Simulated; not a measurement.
# BaFI (P4/nmm, No. 129)

These are PBE0 (plane waves, PAW) values and carry that method's errors.

Run with plane-wave cutoff 460 eV, 6×6×4 k mesh (along the axes of the cell as run), Fermi–Dirac smearing 0.01 eV, scalar-relativistic PAW data made under PBE.

Cell (measured lattice):

```yaml
crystal:
  lattice:
    - [4.65400, 0.00000, 0.00000]
    - [0.00000, 4.65400, 0.00000]
    - [0.00000, 0.00000, 7.96200]
  atoms:
    - { symbol: Ba, position: [0.50000, 0.00000, 0.17040] }
    - { symbol: Ba, position: [0.00000, 0.50000, 0.82960] }
    - { symbol: I, position: [0.50000, 0.00000, 0.65220] }
    - { symbol: I, position: [0.00000, 0.50000, 0.34780] }
    - { symbol: F, position: [0.00000, 0.00000, 0.00000] }
    - { symbol: F, position: [0.50000, 0.50000, 0.00000] }
```

```
Quantity                        Value
--------  ---------------------------
band gap  5.67 eV (on the SCF k mesh)
```

Note: cell and atoms aren't relaxed at this level (largest force component 0.05 eV/Å, pressure 0.6 GPa).

Spin–orbit coupling is not included.

Static lattice: no zero-point or thermal effects.

Computing time: roughly 14 core-minutes.
